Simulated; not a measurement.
Spinel CdAl₂O₄, relaxed (plane waves) with several semilocal functionals. Each gives its own volume and its own bulk modulus:

```
level   V0 (Å³/atom)  bulk modulus B0 (GPa)   ln V0   ln B0
------  ------------  ---------------------  ------  ------
LDA           10.192                  201.1  2.3216  5.3038
r²SCAN        10.492                  195.7  2.3506  5.2766
PBE           10.832                  173.3  2.3825  5.1550
```

Q: Fit a straight line to ln B0 against ln V0. What does it predict for PBEsol, whose volume is 10.509 Å³/atom?

A: With x = ln V0 and y = ln B0: means 2.35157 and 5.24513; Σ(Δx Δy) = -0.004577, Σ(Δx²) = 0.001856, so the slope is -2.47. At x = 2.3522 the line gives y = 5.24513 + (-2.47) × (2.3522 − 2.35157) = 5.2436, or 189.4 GPa. The run with PBEsol gives 186.4 GPa, -1.6 % from the line. The rows used scatter about it by up to 3.0 %, while the largest value lies 16 % above the smallest. For comparison, PBE's own equation of state has B′ = 4.3, the slope −d ln B/d ln V at a fixed functional; the two needn't agree, since functionals also differ at one volume.

The program's density-functional and Hartree–Fock values are scalar-relativistic unless marked +SOC, with PAW data made under PBE.

The program is a quantum-chemistry and plane-wave code.
